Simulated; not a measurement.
Here is the system:

```xyz
3
Lattice="4.5294 -0.1368 0.0000 -2.3832 3.9910 0.0000 0.0000 0.0000 5.0424" Properties=species:S:1:pos:R:3 pbc="T T T"
Se     0.9894    -0.0034     4.2095
Se    -0.4983     0.8587     0.8364
Se     1.6551     2.9989     2.5178
```

No spin polarisation.

Computed with PBE (PAW; 420 eV plane waves; no SOC), earlier PAW set. Settings: 9×9×7 k-points, 0.05 eV Fermi–Dirac smearing.

Task: What band gap does the calculation give?

Result: 1.19 eV.

Task: What is the computed gap character?

Result: Indirect, R₂ → k = (1/3, 1/3, -0.429) in the run's primitive reciprocal basis.

Task: Estimate the pressure (mean of the normal stresses, compression positive).

Result: 0.04 GPa.

Task: What is the computed smallest direct gap?

Result: 1.32 eV.

The cells carry an imposed strain or load. Stability against distortions was not tested. The cell was made from Se (space group P3_121, No. 152; made of chains) by this change: tensor shear ε_xy = −3.02 %. No dispersion term is included, though the crystal is made of layers, chains or molecules, so its spacings can come out too wide.
